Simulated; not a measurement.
**Parameter sweep on ZrP₂ (P1, 12 atoms in the cell)**

```xyz
12
Lattice="6.5050 0.0000 0.0000 0.0000 3.5169 0.0000 0.0000 0.0000 8.7570" Properties=species:S:1:pos:R:3 pbc="T T T"
Zr     1.9014     0.9172     1.4332
Zr     1.4215     2.6271     5.8474
Zr     5.1116     0.8452     2.9668
Zr     4.6980     2.6757     7.3080
P      5.8705     0.8600     5.7064
P      3.7760     2.5972     1.2156
P      2.6161     0.8591     7.4795
P      0.6276     2.6260     3.1334
P      5.8702     0.9070     0.3978
P      3.9420     2.6561     4.6203
P      2.5300     0.8633     4.0193
P      0.6651     2.6677     8.4145
```

Base run A: LDA (PW92), default PAW files made with PBE run with an electronic-structure code, self-consistent single point.

Its settings: basis.ecutwfc = 420 eV; kpoints.mp_grid.grid = 4 6 3; hamiltonian.xc = lda; hamiltonian.pseudopotentials = {kind: paw} (the program's default PAW files); scf.occupations.method = cold; scf.occupations.width = 0.05 eV.

The starting cell comes from a database of published, mostly measured structures (it also holds non-ambient and calculated ones), without a prior relaxation at this level. Its atoms were displaced at random from the sites of space group no. 62. In the base run, with a pressure of about -5 GPa the cell is away from its equilibrium volume at this level. In the base run, forces exceed 1 eV/Å. The program's pressure includes its estimate of the finite-basis (Pulay) stress.

| run | change | pressure (GPa) | largest force (eV/Å) ||---|---|---|---|
| A | base | -4.83 | 1.488 |
| B | magnetization.noncollinear: default → true; magnetization.spin_orbit: default → true [LDA (PW92) with spin-orbit coupling] | -4.83 | 1.488 |
| C | hamiltonian.pseudopotentials: {kind: paw} (the program's default PAW files) → {kind: paw_fr}; magnetization.noncollinear: default → true; magnetization.spin_orbit: default → false | -4.83 | 1.488 |
| D | hamiltonian.xc: lda → pbesol; magnetization.noncollinear: default → true; magnetization.spin_orbit: default → true [PBEsol with spin-orbit coupling] | -2.51 | 1.518 |

Run D against A: The pressure goes from -4.83 to -2.51 GPa and the largest force goes from 1.488 to 1.518 eV/Å.

Run C against A: The pressure stays at -4.83 GPa and the largest force stays at 1.488 eV/Å. Both runs used the same PAW files despite the changed setting, and run C has neither spin-orbit coupling nor magnetic moments, so it repeats the physics of A.

Keys are those of the program.
